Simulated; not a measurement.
```xyz
32
Lattice="-5.5856 5.5874 5.5837 5.5857 -5.5874 5.5837 5.5886 5.5903 -5.5837" Properties=species:S:1:pos:R:3 pbc="T T T"
Zn     5.4770     2.7998    -2.7983
Zn     5.6425     0.0484    -0.0715
Zn     5.6335    -2.7425     2.8507
Zn     2.7379     5.5400    -2.8483
Zn     0.0066     0.0021     0.1258
Zn     2.7862     2.7942    -0.0075
Zn     2.7885     0.1049     2.7979
Zn     5.5462     2.7433     2.7337
Zn     2.7331    -2.8472     5.6451
Zn    -0.0055     5.5909    -0.1232
Zn     0.1106     2.7984     2.7993
Zn     2.8041     5.4874     2.7836
Zn    -0.0620    -0.0568     5.6573
Zn     2.8520     2.8450     5.5277
Zn    -2.7317     5.6416     2.8521
Zn    -2.7871     2.7927     5.5898
Se     1.3737    -1.3967     4.1833
S      6.9529     1.3667     1.3974
S      1.4307     4.1948    -1.3931
Se    -1.3937     1.3685     4.1542
S      1.4256     1.4270     1.3934
S      4.1607     4.1308     1.3962
S      4.1916     1.4291     4.1609
Se    -4.2229     4.1941     4.1833
Se    -1.3677     4.1913     1.3942
Se     1.3678     6.9569     1.4006
S      1.4269     4.1922     4.1905
Se     4.1900    -4.2185     4.2126
Se     1.4245     1.4236     6.9733
S      4.1606     4.1930    -4.1890
S      4.1929     1.4294    -1.3634
Se     4.2179    -1.3402     1.3960
```

The mixing enthalpy is taken against the end members in the zinc blende type, relaxed in the same cell and mesh.

Level of theory: PBE (plane waves to 420 eV, PAW). No spin–orbit coupling; PBE gaps are too small against experiment. Its k-point mesh 3×3×3, Fermi–Dirac width 0.01 eV.

### Question
Give the composition and order of this alloy cell, and its volume, bond lengths, mixing enthalpy and gap.

### Answer
A 32-atom cell of Zn(S,Se) started in the zinc blende structure, site fractions S 0.500, Se 0.500, short-range order 0.00 among the nearest mixed sites (0 is random, a negative value favours unlike neighbours), space group P1 at the end.
* **volume per atom**: 21.79 Å³
* **Se–Zn bonds (within 1.22 times the sum of covalent radii)**: 2.469 Å on average, from 2.450 to 2.488 (32)
* **S–Zn bonds (within 1.22 times the sum of covalent radii)**: 2.372 Å on average, from 2.352 to 2.391 (32)
* **mixing enthalpy per site of the mixed sublattice**: 15 meV
* **departure of the mean lattice parameter from Vegard's line**: under 0.15 %, inside the noise of the relaxations
* **PBE gap over the mesh and listed points off it**: 1.47 eV
* **gap bowing from this cell (PBE)**: 0.5 eV
